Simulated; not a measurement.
# O vacancy + O vacancy (beta Ga2O3 host)

These are PBE, PAW (plane waves to 420 eV) values and carry that method's errors. Cell: 120 sites, 1×3×2 repeats of a cell of 20 atoms; final energies on a 2×2×2 shifted mesh. Sites at the start: an O site bonded to two tetrahedral and one octahedral Ga; a second site of the same kind 2.84 Å away. Charged cells carry a point-charge image correction with potential alignment at far atoms. Dielectric constants: PBE linear response of the host. Host gap at this level: 2.01 eV. Finite-size and sampling errors can reach tenths of an eV here. The semilocal functional narrows the gap, so deep levels can fall outside it. Spin–orbit coupling is left out. Each state is the lowest found from its start.

Formation energies E_f are given with the Fermi level at the valence-band maximum. Chemical conditions: Ga-rich (Δμ(O) = -3.04 eV; only phases computed here count, gases as isolated molecules at 0 K); O-rich (Δμ(O) = 0.00 eV; only phases computed here count, gases as isolated molecules at 0 K). Reference phases: O: O2 molecule in a box.

The name describes the start.

Charges with a result: +4, +2, +1, 0. Others weren't obtained, and one of them could lie lower, also by skipping a charge.

```
charge         moment (μB)  point group  largest move off a lattice site (Å)  image correction with alignment (eV)  E_f, Ga-rich (eV)  E_f, O-rich (eV)
------  ------------------  -----------  -----------------------------------  ------------------------------------  -----------------  ----------------
+4      not spin-polarised          C2h                                 0.81                                  1.37              -1.89              4.18
+2      not spin-polarised           Cs                                 0.84                                  0.22              -0.51              5.57
+1                     1.0           Cs                                 0.24                                  0.02               0.81              6.89
0       not spin-polarised          C2h                                 0.25                                  0.00               1.61              7.69
```

Point groups are those of the whole cell at tolerances of 0.03 and 0.1 Å ("near" where only the looser one holds); none is given for unsettled states.

Transition levels above the valence-band maximum: ε(+2/+1) = 1.32 eV; ε(+1/0) = 0.80 eV. They come in inverted order: by these energies +1 is never the lowest charge, so neither is a thermodynamic level, and the defect would pass directly between +2 and 0.

Flagged in the runs: a doubtful potential alignment, a host whose relaxation on this sampling wasn't shown to rest.

All states together cost very roughly 18 core-hours.
